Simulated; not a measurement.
Take NiCl$_{2}$ (space group R-3m, No. 166; ferromagnetic; layered, stacked along the Cartesian z axis) as the base.

Space group R-3m, hexagonal axes (No. 166); a = b = 3.4492 Å, c = 17.1849 Å, α = β = 90.00°, γ = 120.00°

| atom | site | symmetry | x | y | z |
|---|---|---|---|---|---|
| Ni | 3a | -3m | 0.0000 | 0.0000 | 0.0000 |
| Cl | 6c | 3m | 0.0000 | 0.0000 | 0.2566 |
(The calculation used a cell of 3 atoms; values per cell refer to that cell.)

Computed with DFT with r2SCAN+rVV10, PAW potentials and a 500 eV plane-wave cutoff, spin-orbit coupling left out.

For the base:

The band gap comes out as 2.21 eV, the gap character is indirect, T → Γ–S₀ (69 % along) and the lattice parameter a comes out as 344.9 pm.

Perturbation: cell and atoms relaxed at a pressure of 0.3 GPa.

Predict the new band gap, gap character and lattice parameter a.

The band gap falls by 0.02 eV, from 2.21 eV to 2.19 eV; the gap character remains indirect, T → Γ–S₀ (69 % along); the lattice parameter a decreases by 0.56 pm (344.9 pm → 344.4 pm).

Load acts through the strain it causes; cell and atoms are relaxed under it. Stability against distortions was not tested. No Hubbard U is applied and the magnetic state is the run's own (NiCl2 ferromagnetic); other magnetic orders, which need larger cells, were not tried and can change the gap. A gap here joins edges of opposite spin (a spin-flip gap).
